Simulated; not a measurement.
**Response to strain in BaTe**

The parent structure is BaTe in the rock salt structure (space group Fm-3m, No. 225; a = 7.065 Å). Axes: x, y, z lie along the cube axes.

Strains are applied to the cell and any free atomic positions relax; under biaxial strain the out-of-plane vector relaxes too.

Levels (PAW): PBE (420 eV, no spin-orbit coupling); PBEsol (420 eV, no spin-orbit coupling).

The base cell above is that of PBE; each level relaxes its own structures.

```tsv
case	shift of the gap caused by the change, PBE	shift of the gap caused by the change, PBEsol
biaxial strain −4.42 %, plane normal [110], relaxed out of plane	-0.23 eV	-0.24 eV
isotropic strain +2.56 %	+0.13 eV	+0.15 eV
uniaxial strain ε_yy = +2.09 %	+0.02 eV	+0.03 eV
```

The two levels differ by at most about 0.02 eV. They put the cases in the same order.

Spin-orbit coupling, missing from the scalar runs, can matter with Te. Stability against distortions was not tested.
